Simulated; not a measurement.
## Competing hops of interstitial O in tetragonal SrTiO3, charge state -2

System: interstitial O in tetragonal SrTiO3 (charge state -2). These are PBE, PAW (plane waves to 420 eV) values and carry that method's errors.

80-site cell at the relaxed PBE lattice, one k-point at (0.250, 0.250, 0.250), smearing 0.01 eV, spin-restricted, no finite-size correction. Static, classical nuclei. The charge state is imposed; whether it is stable for some Fermi level was not computed. Sites that were not tried may lie lower.

Barriers: single points on a 2×2×2 k-point mesh shifted by half a step at the bands' geometries.

```json
[
 {"Route": "a concerted move, in which O travels most", "Start site over the lowest site run (eV)": "0.00", "Hop (Å)": "1.23", "Forward barrier (eV)": "0.67", "Backward barrier (eV)": "0.60", "Neighbours at the start": "O at 2.18, O at 2.40, O at 2.41; Sr at 2.33, Sr at 2.36; Ti at 1.96, Ti at 1.97 Å", "Neighbours at the saddle": "2 O at 2.34; Sr at 2.30, Sr at 2.32; Ti at 1.81 Å", "Saddle order": "inconclusive", "Forward, on the band's own sampling (eV)": "0.66"}
]
```

Paths come from nudged elastic bands with a climbing image.   A further band (a concerted move, in which O travels most, 1.23 Å) gave 0.82 eV forward on its own sampling, 0.85 eV above the lowest site run, but it passes through another well, so it is not taken as a result. 2 more band(s) gave no usable saddle point.

The whole set of runs took around 14 core-hours (rough).
